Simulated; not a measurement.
Defect: Be vacancy in wurtzite BeO, charge state -2. The step: one Be atom jumps into the vacancy from a nearby Be site; the atom moves 2.60 Å along (-0.64, -0.32, 0.48) of the unit cell; the moving atom starts with neighbours O at 1.56, O at 1.66, 2 O at 1.70 Å and ends with O at 1.55, 2 O at 1.67, O at 1.73 Å. A PBE band (plane-wave PAW, the Γ point alone, 72 host sites, 32 SCF runs with any check of the saddle's order, static, no finite-size correction) gives a forward barrier of 1.58 eV. The saddle point's order was not checked. The charge state is imposed; whether it is stable for some Fermi level was not computed. Forms of the defect that were not tried may lie lower.

Single points at the band's start and saddle point can refine it. Rough cost of one point, in units of the band's mean SCF on the same machine:

| Level | Cost of one point |
|---|---|
| PBE, a 2×2×2 k-point mesh shifted by half a step along c | about 6 |
| r2SCAN at 500 eV, the Γ point alone | about 4 |

**Question.** Which of these move the barrier by more than 0.1 eV, and how far does each move it?

**Answer.** Not one does. PBE, a 2×2×2 k-point mesh shifted by half a step along c: -0.03 eV; r2SCAN at 500 eV, the Γ point alone: +0.04 eV. Each functional is compared with PBE at the same k-points.

The program is a code for electronic structure.
